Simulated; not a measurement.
AlAs held on (001) AlP takes an in-plane strain of -3.84 % and relaxes by +3.46 % along the normal; a/√2 of the free crystal is 4.051 Å.

Level of theory: PBE (plane waves to 420 eV, PAW). Spin–orbit coupling is left out. Its k-point mesh 8×8×5, Fermi–Dirac width 0.01 eV.

**Question.** Find the Poisson ratio that this response implies and the critical thickness by Matthews and Blakeslee for 60° dislocations in a single layer, h = b (1 − ν/4) [ln(h/b) + 1] / [4π f (1 + ν)].

**Answer.** ε⊥/ε∥ = −2ν/(1 − ν) gives ν = 0.31 (an average over this finite strain, with about 0.1 % of mesh error in the strains). With b = a/√2 = 4.05 Å and f = 0.0384, iteration ends at h ≈ 13 Å. The formula is an equilibrium bound; grown layers often stay strained beyond it.
